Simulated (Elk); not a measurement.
## Converging the k-point mesh: Ca (Fm-3m, 1 atom in the cell)

```xyz
1
Lattice="0.0000 2.7984 2.7984 2.7984 0.0000 2.7984 2.7984 2.7984 0.0000" Properties=species:S:1:pos:R:3 pbc="T T T"
Ca     0.0000     0.0000     0.0000
```

Method of the run: PBEsol, all-electron FP-LAPW, Elk's shipped species files, LAPW+lo basis (Elk).

Base settings: xctype = 22; rgkmax = 8; stype = 3; swidth = 0.00367493 Ha; ngridk = 5 5 5; gmaxvr = 16 1/bohr; nxoapwlo = 1.

The second cell is the first with its lattice scaled by 0.98.

Only quantities that move along the ladder and can be compared are tabulated.

The starting cell has typed, rounded lattice constants, without a prior relaxation at this level. Its lattice was rescaled by up to half a per cent. Values depend on the basis (sphere radii, cutoffs, local orbitals), which need not be converged.

Steps (ngridk): 2 2 2; 3 3 3; 4 4 4; 5 5 5; 7 7 7; 9 9 9; 11 11 11; 13 13 13; 16 16 16; 18 18 18; 22 22 22.

**Question.** What is the coarsest ngridk that holds the free energy within 1 meV/atom of the last step, with all finer ones?

**Answer.** 11 11 11; the step before is off by 1.2 meV/atom.

**Question.** What is the coarsest ngridk that holds the energy of the compressed cell less the first within 2 meV/atom of the last step, with all finer ones?

**Answer.** 5 5 5; the step before is off by 2.5 meV/atom.

```csv
ngridk,free energy less the last step's (meV/atom),energy of the compressed cell less the first (meV/atom)
2 2 2,356.86,-52.66
3 3 3,53.84,-8.15
4 4 4,-58.90,-9.38
5 5 5,4.69,-12.48
7 7 7,-3.96,-11.94
9 9 9,1.21,-11.82
11 11 11,-0.23,-11.81
13 13 13,-0.08,-11.93
16 16 16,-0.03,-11.94
18 18 18,-0.04,-11.82
22 22 22,0.00,-11.91
```

The energy difference between the two cells stays within 1 meV/atom of the last step's from 5 5 5 on, the total only from 11 11 11 on: much of the error is common to both cells and cancels.
